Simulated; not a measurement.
Input for Rh-slab alone, frozen as in the stack:

Input:
```yaml
crystal:
  lattice:
    - [5.5433197, -0.000000029, 0.0]
    - [-2.771659825, 4.800655696, 0.0]
    - [0.0, 0.0, 33.796]
  atoms:
    - { symbol: Rh, position: [0.166978926, 0.33283125, 0.542550436] }
    - { symbol: Rh, position: [0.165852324, 0.833021074, 0.542550436] }
    - { symbol: Rh, position: [0.666666667, 0.333333333, 0.539987349] }
    - { symbol: Rh, position: [0.66716875, 0.834147676, 0.542550436] }
    - { symbol: Rh, position: [0.0, 0.0, 0.606050141] }
    - { symbol: Rh, position: [-0.001260262, 0.495265066, 0.605561228] }
    - { symbol: Rh, position: [0.496525327, 0.001260262, 0.605561228] }
    - { symbol: Rh, position: [0.504734934, 0.503474673, 0.605561228] }
    - { symbol: Rh, position: [0.833333333, 0.166666667, 0.668702957] }
    - { symbol: Rh, position: [0.833333333, 0.666666667, 0.668702957] }
    - { symbol: Rh, position: [0.333333333, 0.166666667, 0.668702957] }
    - { symbol: Rh, position: [0.333333333, 0.666666667, 0.668388841] }
    - { symbol: Rh, position: [0.166666667, 0.333333333, 0.731279075] }
    - { symbol: Rh, position: [0.166666667, 0.833333333, 0.731279075] }
    - { symbol: Rh, position: [0.666666667, 0.333333333, 0.731392619] }
    - { symbol: Rh, position: [0.666666667, 0.833333333, 0.731279075] }
  symmetry: { detect: true }
basis:
  ecutwfc: 420
  ecutrho_ratio: 4
  xc_grid: 2
kpoints:
  mp_grid: { grid: [7, 7, 1] }
hamiltonian:
  xc: pbe
  dispersion: d3bj
  pseudopotentials: { kind: paw }
scf:
  n_extra_bands: 38
  occupations: { method: fermi_dirac, width: 0.05 }
output:
  forces: true
  eigenvalues: true
efield:
  axis: 3
  dipole_correction: true
```

Computed with PBE+D3(BJ) (plane waves to 420 eV, PAW). No spin–orbit coupling. Its k-point mesh 7×7×1, Fermi–Dirac width 0.05 eV. A dipole correction is on.

**Question.** What does the end of the output print (band table and long remarks left out, numbers rounded to eight decimals)?

**Answer.** 
```
SCF converged after 8 iterations
Free energy (F): -102446.398979 eV
Harris-Foulkes:  -102446.398979 eV  (|F-HF|=1.14e-7)
Internal energy: -102446.203979 eV  (E = F + TS)
E sigma→0 (E₀):  -102446.301479 eV
Entropy (-TS):   -0.195000 eV (-12.188 meV/atom)
Fermi energy:    1.624520 eV
Dipole field:    D = 0.000491 V/Å  (p = 0.002440 e·Å, saw-weighted, corrected)
Work function:   Φ+ = 5.0830 eV   Φ− = 5.0995 eV
Levels:          The Fermi level and band energies are counted from a zero that moves with the ramp; work functions are not
--- Per-component energies (eV) ---
  E_band       = -6901.561637
  E_kinetic    = 9142.848918
  E_local      = -828918.786228  (includes V_loc(G=0)·N_el)
  E_nonlocal   = 5687.368204
  E_hartree    = 407981.306542
  E_xc         = -3531.673753
  E_vxc        = -4431.069609  (∫ρ·V_xc dr)
  E_paw        = -57394.765113  (= ΣΔE_a)
  E_vpaw       = -4344.453172  (= ΣTr[D̂ρ^β])
  E_aug_tail   = 0.014008  (compensation charges beyond the density's cutoff)
  E_efield     = 0.000001  (sawtooth field / dipole correction)
  E_vefield    = -0.005374  (∫n·V_field dr)
  E_ewald      = 364594.802051
  E_disp       = -7.318608  (pairwise vdW)
  E_smearing   = -0.195000  (= −TS)
  E_closure    = 0.000000  (closes the sum)
  Σ components = -102446.398979   (vs F -102446.398979, Δ=0.00e0)
--- Forces (eV/Å), atoms counted from 1 ---
  atom   1  Rh     0.00902222    -0.01430593     0.05745326
  atom   2  Rh    -0.01690041    -0.00066051     0.05745326
  atom   3  Rh     0.00000000    0.00000000     0.77890349
  atom   4  Rh     0.00787819     0.01496644     0.05745326
  atom   5  Rh    0.00000000    0.00000000    -0.20532635
  atom   6  Rh    -0.08683091     0.16938580    -0.15290719
  atom   7  Rh     0.19010787    -0.00949513    -0.15290719
  atom   8  Rh    -0.10327695    -0.15989068    -0.15290719
  atom   9  Rh    -0.06329849    -0.01710262    -0.12445184
  atom  10  Rh     0.04646055    -0.04626679    -0.12445184
  atom  11  Rh     0.01683795     0.06336941    -0.12445184
  atom  12  Rh    0.00000000     0.00000000    -0.08875713
  atom  13  Rh     0.00311962     0.02818533     0.04567650
  atom  14  Rh     0.02284940    -0.01679433     0.04567650
  atom  15  Rh     0.00000000     0.00000000     0.03786667
  atom  16  Rh    -0.02596902    -0.01139100     0.04567650
  max |Σ_I F_I| component: 1.13e-6 eV/Å
```

Cost: roughly 2.1 core-minutes.
